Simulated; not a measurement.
Functionals compared on N on monolayer 1H MoS2, one in a 3x3 cell, started at the site 'top S', in the program (plane waves, PAW). The structure was relaxed with PBE; the other rows are single points on it, each with its references at the same level. Cutoff 420 eV (500 eV for r2SCAN). The points keep PBE's geometry, so the relaxation of a polaron and the settling of charge on one site are left out.

Host crystal: monolayer 1H MoS2, with a band gap (PBE, scalar-relativistic without spin-orbit coupling).

Model: 28-atom slab, 2x2x1 mesh, Fermi-Dirac 0.01 eV, dipole correction, 1 atoms held, the rest relaxed; held to the part of the start's symmetry that mesh and held atoms allow; spin-polarised, ending with about 1.0 μB a cell; orders that need a larger cell were not tried, no spin-orbit, no U, no dispersion correction. At the end it is bonded to S. In PBE it is, or lies within 0.03 eV of, the lowest of the starts that converged. These notes are the PBE run's. RPBE: The program's check for a lower electronic state was not made. r2SCAN: The program's check for a lower electronic state was not made. Adsorption energies are against ½ N2(g). A negative adsorption energy means that the adsorbate is more stable on the surface than in its reference.

```
functional  adsorption energy (eV)  magnetic moment of the cell (μB)  rough cost of the single point
----------  ----------------------  --------------------------------  ------------------------------
PBE                           3.77                              1.00                               –
RPBE                             …                              1.00          roughly 4 core-minutes
r2SCAN                        3.75                              1.00          roughly 8 core-minutes
```

Complete the blanks.


- RPBE, adsorption energy (eV): 3.88

The program is a quantum-chemistry and plane-wave code.
